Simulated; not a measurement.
A structure of (SrTiO3)4/(SrHfO3)4 cubic perovskite (001) superlattice on SrHfO3 +2.0% (SrHfO3 held in this type, which need not be the stable form; untilted and non-polar, as the cell's symmetry holds it, where a distortion can lie lower) off equilibrium:

```
CELL_PARAMETERS angstrom
      4.23338     0.00000     0.00000
      0.00000     4.23338     0.00000
      0.00000     0.00000    31.37477
ATOMIC_POSITIONS crystal
  Sr 0.00000 0.00000 0.00000
  O  0.50000 0.50000 0.00000
  Ti 0.50000 0.50000 0.05978
  O  0.50000 0.00000 0.05978
  O  0.00000 0.50000 0.05978
  Sr 0.00000 0.00000 0.11957
  O  0.50000 0.50000 0.11957
  Ti 0.50000 0.50000 0.17935
  O  0.50000 0.00000 0.17935
  O  0.00000 0.50000 0.17935
  Sr 0.00000 0.00000 0.23914
  O  0.50000 0.50000 0.23914
  Ti 0.50000 0.50000 0.29892
  O  0.50000 0.00000 0.29892
  O  0.00000 0.50000 0.29892
  Sr 0.00000 0.00000 0.35870
  O  0.50000 0.50000 0.35870
  Ti 0.50000 0.50000 0.41849
  O  0.50000 0.00000 0.41849
  O  0.00000 0.50000 0.41849
  Sr 0.00000 0.00000 0.47827
  O  0.50000 0.50000 0.47827
  Hf 0.50000 0.50000 0.54349
  O  0.50000 0.00000 0.54349
  O  0.00000 0.50000 0.54349
  Sr 0.00000 0.00000 0.60870
  O  0.50000 0.50000 0.60870
  Hf 0.50000 0.50000 0.67392
  O  0.50000 0.00000 0.67392
  O  0.00000 0.50000 0.67392
  Sr 0.00000 0.00000 0.73914
  O  0.50000 0.50000 0.73914
  Hf 0.50000 0.50000 0.80435
  O  0.50000 0.00000 0.80435
  O  0.00000 0.50000 0.80435
  Sr 0.00000 0.00000 0.86957
  O  0.50000 0.50000 0.86957
  Hf 0.50000 0.50000 0.93478
  O  0.50000 0.00000 0.93478
  O  0.00000 0.50000 0.93478
```

All values below come from PBE (plane waves to 420 eV, PAW). Scalar-relativistic, without spin–orbit coupling; the runs are not spin-polarised. Its k-point mesh 6×6×1, Fermi–Dirac width 0.01 eV.

What forces act on the atoms (eV/Å, in the order given), and what is the pressure?


```json
[
 {"atom": "Sr1", "Fx": "0.000", "Fy": "0.000", "Fz": "0.218"},
 {"atom": "O2", "Fx": "0.000", "Fy": "0.000", "Fz": "-0.030"},
 {"atom": "Ti3", "Fx": "0.000", "Fy": "0.000", "Fz": "-0.256"},
 {"atom": "O4", "Fx": "0.000", "Fy": "0.000", "Fz": "-0.029"},
 {"atom": "O5", "Fx": "0.000", "Fy": "0.000", "Fz": "-0.029"},
 {"atom": "Sr6", "Fx": "0.000", "Fy": "0.000", "Fz": "0.026"},
 {"atom": "O7", "Fx": "0.000", "Fy": "0.000", "Fz": "0.034"},
 {"atom": "Ti8", "Fx": "0.000", "Fy": "0.000", "Fz": "-0.001"},
 {"atom": "O9", "Fx": "0.000", "Fy": "0.000", "Fz": "-0.002"},
 {"atom": "O10", "Fx": "0.000", "Fy": "0.000", "Fz": "-0.002"},
 {"atom": "Sr11", "Fx": "0.000", "Fy": "0.000", "Fz": "0.000"},
 {"atom": "O12", "Fx": "0.000", "Fy": "0.000", "Fz": "0.000"},
 {"atom": "Ti13", "Fx": "0.000", "Fy": "0.000", "Fz": "0.001"},
 {"atom": "O14", "Fx": "0.000", "Fy": "0.000", "Fz": "0.002"},
 {"atom": "O15", "Fx": "0.000", "Fy": "0.000", "Fz": "0.002"},
 {"atom": "Sr16", "Fx": "0.000", "Fy": "0.000", "Fz": "-0.026"},
 {"atom": "O17", "Fx": "0.000", "Fy": "0.000", "Fz": "-0.034"},
 {"atom": "Ti18", "Fx": "0.000", "Fy": "0.000", "Fz": "0.256"},
 {"atom": "O19", "Fx": "0.000", "Fy": "0.000", "Fz": "0.029"},
 {"atom": "O20", "Fx": "0.000", "Fy": "0.000", "Fz": "0.029"},
 {"atom": "Sr21", "Fx": "0.000", "Fy": "0.000", "Fz": "-0.218"},
 {"atom": "O22", "Fx": "0.000", "Fy": "0.000", "Fz": "0.030"},
 {"atom": "Hf23", "Fx": "0.000", "Fy": "0.000", "Fz": "0.209"},
 {"atom": "O24", "Fx": "0.000", "Fy": "0.000", "Fz": "0.021"},
 {"atom": "O25", "Fx": "0.000", "Fy": "0.000", "Fz": "0.021"},
 {"atom": "Sr26", "Fx": "0.000", "Fy": "0.000", "Fz": "-0.024"},
 {"atom": "O27", "Fx": "0.000", "Fy": "0.000", "Fz": "-0.043"},
 {"atom": "Hf28", "Fx": "0.000", "Fy": "0.000", "Fz": "0.003"},
 {"atom": "O29", "Fx": "0.000", "Fy": "0.000", "Fz": "0.001"},
 {"atom": "O30", "Fx": "0.000", "Fy": "0.000", "Fz": "0.001"},
 {"atom": "Sr31", "Fx": "0.000", "Fy": "0.000", "Fz": "0.000"},
 {"atom": "O32", "Fx": "0.000", "Fy": "0.000", "Fz": "0.000"},
 {"atom": "Hf33", "Fx": "0.000", "Fy": "0.000", "Fz": "-0.003"},
 {"atom": "O34", "Fx": "0.000", "Fy": "0.000", "Fz": "-0.001"},
 {"atom": "O35", "Fx": "0.000", "Fy": "0.000", "Fz": "-0.001"},
 {"atom": "Sr36", "Fx": "0.000", "Fy": "0.000", "Fz": "0.024"},
 {"atom": "O37", "Fx": "0.000", "Fy": "0.000", "Fz": "0.043"},
 {"atom": "Hf38", "Fx": "0.000", "Fy": "0.000", "Fz": "-0.209"},
 {"atom": "O39", "Fx": "0.000", "Fy": "0.000", "Fz": "-0.021"},
 {"atom": "O40", "Fx": "0.000", "Fy": "0.000", "Fz": "-0.021"}
]
```

Pressure: -6.78 GPa.
